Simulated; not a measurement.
The parent structure is NaI in the rock salt structure (space group Fm-3m, No. 225; a = 6.529 Å). Axes: x, y, z lie along the cube axes.

Level of theory: PBE, PAW, 420 eV (no spin-orbit coupling).

One thing is altered: uniaxial strain ε_zz = +1.76 %, all other strain components held at zero, atoms relaxed at fixed cell.

Task: Predict the stress tensor and what it implies for the stiffness.

Result: Stress of the strained cell less that of the base (GPa, compression positive):
```
  -0.13    0.00    0.00
   0.00   -0.13    0.00
   0.00    0.00   -0.46
```

Then −Δσ_ii/ε with ε = 0.0176 gives secant stiffness values (nonlinear terms included at this strain): C33 ≈ 26 GPa.

No phonon test of stability was made.
